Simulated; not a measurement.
SiC (zinc blende, 3C), cut as finite rod along [001] centred on a bond, 72 atoms under the ending of 50 hydrogen atoms, 1.13 nm across, dimers on {100} faces

The numbers are results of PBE (plane waves to 420 eV, PAW), not measurements.

k-points: zone centre alone; occupations: Fermi-Dirac, 0.020 eV; spin polarisation not allowed. Spin-orbit coupling is left out.

 The relaxation kept the symmetry of its start, so a lower minimum of less symmetry isn't excluded.

Levels round the gap, from the highest filled one. The participation number counts the atoms that a level spreads over, the last column its weight on the outer atoms and the ending.

```
level                  E (eV)  participation number  weight
-----------------  ----------  --------------------  ------
filled, level 162  (withheld)                    34    0.54
filled, level 163       -0.51                    46    0.56
filled, level 164       -0.47                    30    0.86
filled, level 165       -0.39                    34    0.76
filled, level 166       -0.30                    27    0.80
filled, level 167       -0.25                    27    0.79
filled, level 168       -0.21                    36    0.71
filled, level 169        0.00                    14    0.86
empty, level 170   (withheld)                    64    0.67
empty, level 171         3.33                    58    0.59
empty, level 172         3.36                    67    0.73
empty, level 173         3.43                    65    0.61
empty, level 174         3.66                    68    0.81
empty, level 175         3.70                    84    0.75
empty, level 176         3.76                    71    0.75
empty, level 177   (withheld)                    60    0.75
```

Q: Some entries are withheld; supply them.

A: 
- empty, level 170, E (eV): 3.25
- empty, level 177, E (eV): 3.84
- filled, level 162, E (eV): -0.57
